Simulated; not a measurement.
A stack in vacuum: 2 layers of CaF2-ML, started at parallel, no shift (facing atoms over hollows or bridges; CaF2-ML a predicted or substrate-bound sheet, here free).

Methods: PBE+D3(BJ) (plane waves to 420 eV, PAW); HSE06 (plane waves to 420 eV, PAW). Geometries and values that name no level are of the first. Scalar-relativistic, without spin–orbit coupling; PBE gaps are too small against experiment. Its k-point mesh 9×9×1, Fermi–Dirac width 0.01 eV. HSE06 ran on meshes of its own (9×9×1); its edges and gaps are taken over the mesh and over extra points off it, mostly where PBE has its edges. A dipole correction is on.

Task: Predict its spacing, binding and gap.

Result: 
- gap between facing atomic planes: 2.44 Å
- step of the vacuum level across the stack (top less bottom): 0.00 eV
- interaction energy of the frozen layers: -12.4 meV/Å²
- interaction energy without the D3 term at this geometry: +1.7 meV/Å²
- PBE gap over the mesh and listed points off it: 6.90 eV, indirect (lowest direct gap 6.95 eV)
- valence and conduction edges under the vacuum level of the lower face: 8.77 and 1.87 eV
- HSE06 gap at the same geometry: 8.91 eV
